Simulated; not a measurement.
Start from BaO in the rock salt structure (space group Fm-3m, No. 225; a = 5.5736 Å).

One thing is altered: cell and atoms relaxed at a pressure of 50 GPa.

Levels (PAW): PBE (420 eV, no SOC); r2SCAN (500 eV, no spin-orbit coupling); HSE06 (420 eV, without spin-orbit coupling); PBE+SOC (420 eV, spin-orbit coupling included).

At the geometry relaxed with PBE, these levels gave the following band gaps, in shuffled order: (a) 0.35 eV, (b) 0.67 eV, (c) 1.55 eV, (d) 0.30 eV.

Problem. Match each gap to its level.

Solution. (a) PBE; (b) r2SCAN; (c) HSE06; (d) PBE+SOC.

Single points use the geometry relaxed with PBE. The hybrid gap comes from the SCF mesh plus the semilocal run's edge points and a few special points and is an upper bound. The spin-orbit shifts are approximate. Load acts through the strain it causes; cell and atoms are relaxed under it. Whether these cells are dynamically stable was not tested. No other phases were tried under pressure; real BaO leaves the rock salt structure well below 50 GPa, so the compressed cell is hypothetical.
